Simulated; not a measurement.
C (model structure, P1, No. 1, 8 atoms in the cell), treated with r²SCAN (PAW).

From the output:

```
Relaxation: its limit of steps is 80 (relax.max_steps)
Crystal: 8 atoms, lattice volume = 78.470 Å³
Basis set: ecut = 560 eV, 2371 PW (Γ), exchange–correlation on 108×120×120 points (27 copies of the dense FFT grid, shifted against one another)
Bands: 24, of which v1, the nominal top of the filled ones, is band 16 counted from 1 (15 counted from 0)
Symmetry: 1 space group operations
Space group: P1 (ITA 1), of the structure as read, at distance tolerance 4.3e-5 Å
k-points: 1012 of 2016 (time reversal used)
Functional: x = r2scan, c = r2scan; τ floored in thin density (d = 2e-4 eV/Å³)
SCF iter   1: F=—  HF=-2005.159191 eV  |F-HF|=—  |Δ(HF+E_count)|=         —  Δρ=1.91e-2  dr2=4.05e-1  dr2_τ=1.43e0
SCF iter   2: F=—  HF=-2005.199744 eV  |F-HF|=—  |Δ(HF+E_count)|=   4.06e-2  Δρ=1.01e-2  dr2=9.95e-2  dr2_τ=3.10e-3
  ...
SCF 1 converged in 9 iterations: F = -2005.178908 eV  dr2 = 2.44e-8
Crystal: 8 atoms, lattice volume = 78.470 Å³
Basis set: ecut = 560 eV, 2365 PW (Γ), exchange–correlation on 108×120×120 points (27 copies of the dense FFT grid, shifted against one another)
Initial density: handed on by an earlier stage of this run
  ...
SCF 7 converged in 4 iterations: F = -2005.193820 eV  dr2 = 9.98e-9
Crystal: 8 atoms, lattice volume = 78.470 Å³
SCF 8 converged in 5 iterations: F = -2005.193828 eV  dr2 = 1.35e-9
Crystal: 8 atoms, lattice volume = 78.470 Å³
SCF 9 converged in 4 iterations: F = -2005.193830 eV  dr2 = 1.46e-9
Crystal: 8 atoms, lattice volume = 78.470 Å³
SCF iter   5: F=—  HF=-2005.193716 eV  |F-HF|=—  |Δ(HF+E_count)|=  1.03e-10  Δρ=1.30e-7  dr2=3.41e-11  dr2_τ=9.31e-13
SCF iter   6: F=-2005.193716 eV  HF=-2005.193716 eV  |F-HF|=3.64e-12  |Δ(HF+E_count)|=  4.77e-12  Δρ=1.34e-7  dr2=6.06e-12  dr2_τ=6.57e-13
SCF 10 converged in 6 iterations: F = -2005.193716 eV  dr2 = 6.06e-12
SCF converged after 6 iterations
Free energy (F): -2005.193716 eV
Internal energy: -2005.191110 eV  (E = F + TS)
E sigma→0 (E₀):  -2005.192413 eV
Fermi energy:    6.007614 eV
--- Forces (eV/Å), atoms counted from 1 ---
  atom   1  C     -0.00041110    -0.00071565    -0.00020054
  atom   2  C      0.00034929     0.00012516     0.00027390
  atom   3  C      0.00015009    -0.00001713    -0.00023746
  atom   4  C      0.00001009    -0.00020720     0.00009078
  atom   5  C      0.00015769     0.00039969    -0.00005002
  atom   6  C      0.00038829    -0.00001616    -0.00036848
  atom   7  C     -0.00024223     0.00135982    -0.00001707
  atom   8  C     -0.00041508    -0.00095540     0.00049884
--- Stress (GPa, compression-positive) ---
       -1.624084       0.005946      -0.007734
        0.005945      -1.610376       0.003975
       -0.007734       0.003976      -1.606228
  P = ⅓ Tr σ = -1.6136 GPa (-16.136 kbar)
```

The starting structure: 
```yaml
crystal:
  lattice:
    - [4.3636712981, 0.945036586, -0.4470765815]
    - [2.5886606146, 4.3023264822, -0.017278539]
    - [-0.2126618515, 0.1828795594, 4.8429430121]
  atoms:
    - { symbol: C, position: [0.6958895511, 0.2656648142, 0.707862595] }
    - { symbol: C, position: [0.4385668262, 0.0901716043, 0.3705781525] }
    - { symbol: C, position: [0.6326685679, 0.5735073341, 0.7760264286] }
    - { symbol: C, position: [0.6163540036, 0.8398838634, 0.8948102543] }
    - { symbol: C, position: [-0.0090779517, 0.431374904, 0.3454756405] }
    - { symbol: C, position: [0.6857727342, 0.8183835634, 0.2033996302] }
    - { symbol: C, position: [0.6123109074, 0.0392133748, 0.6846861767] }
    - { symbol: C, position: [0.8046013613, 0.4065645418, 0.5432181222] }
```

Question: Write the rest of an input file that could have produced this run from this structure (the log leaves some choices open).

Answer: Several could match; the one computed here:
Input:
```yaml
basis:
  ecutwfc: 560
  ecutrho_ratio: 4
  xc_grid: 3
kpoints:
  mp_grid: { grid: [14, 12, 12] }
hamiltonian:
  xc: r2scan
  dispersion: none
  pseudopotentials: { kind: paw }
scf:
  occupations: { method: fermi_dirac, width: 0.05 }
output:
  forces: true
  stress: true
  eigenvalues: true
relax:
  f_tol: 0.004
  escape_saddle: false
  max_steps: 80
  cell: { stress_tol: 0.02, fix: [volume] }
```

The cell is one volume of an energy–volume scan, off the minimum.

The PAW data were made under PBE.

The start has no symmetry beyond translations (P1), so none constrained the relaxation of shape and atoms at fixed volume.

A model structure was made by putting elements into a prototype or built by hand; it is no filed structure and need not be a known phase.
